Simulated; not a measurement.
An ideal cubic perovskite cell is held by its symmetry; such compounds can tilt or shift off centre at room temperature. The starting structures come from a database of crystals and need not be the phases stable at ambient conditions.

## Evanescent states of CsSnBr₃ (Pm-3m, cubic perovskite, not sure to be the ambient phase, 5 atoms a cell, 39.8 Å³ an atom) along the normal of (110)

These are PBEsol (plane waves, PAW) values and carry that method's errors.

The gap is the functional's own, uncorrected, and κ follows it; spin-orbit coupling is left out.

Energies count from the valence-band top; κ is the least over a 6×4 mesh across the current.

```tsv
E (eV)	κ (1/Å)	where
0.03	0.017	off Γ
0.07	0.027	off Γ
0.12	(withheld)	off Γ
0.17	(withheld)	off Γ
0.23	(withheld)	off Γ
0.28	(withheld)	off Γ
0.33	(withheld)	off Γ
0.38	0.023	off Γ
0.42	0.004	off Γ
```

### Question
Some entries are withheld; supply them.

### Answer

- 0.12, κ (1/Å): 0.032
- 0.17, κ (1/Å): 0.034
- 0.23, κ (1/Å): 0.035
- 0.28, κ (1/Å): 0.033
- 0.33, κ (1/Å): 0.030
